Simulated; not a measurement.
# N on the 1x1 (100) surface of rock-salt TiC (cut with top plane C + Ti), one in a 2x1 cell, started at the site 'top C'

Host crystal: rock-salt TiC, a metal or without a clear band gap (PBE).

Method: PBE (plane waves to 420 eV, PAW).

Set-up: 17 atoms, 6.6 Å thick at the start under the adsorbate (thin: gaps and levels are the slab's own); mesh 5x10x1; 0.1 eV smearing; dipole correction on; 8 atoms held, the rest relaxed; held to the start's symmetry, so lower structures may exist; spin-polarised, no spin-orbit, no U, no dispersion correction. The starting moment vanished. At the end it is bonded to C + 4 Ti. In PBE this state lies 0.07 eV over the lowest of the starts that converged ('bridge C-Ti (span 2.2 Å)', where the adsorbate paired with a surface C atom).

The energy of the end state, in which the adsorbate paired with a surface C atom, against ½ N2(g) is 1.28 kcal/mol. The work function of the top face is 5.42 eV, the change of the work function comes out as 0.97 eV and the change of the step from the bottom to the top vacuum level, against the clean slab comes out as 0.87 eV. The energy released by relaxation comes out as 1.27 eV and the height of the binding atom over the mean of the host atoms within 0.3 Å of the top one is 1.224 Å. The magnetic moment of the cell comes out as 0.00 μB and the largest move of a host atom is 0.12 Å. The cost is very roughly 19 core-minutes.

A negative adsorption energy means that the adsorbate is more stable on the surface than in its reference.
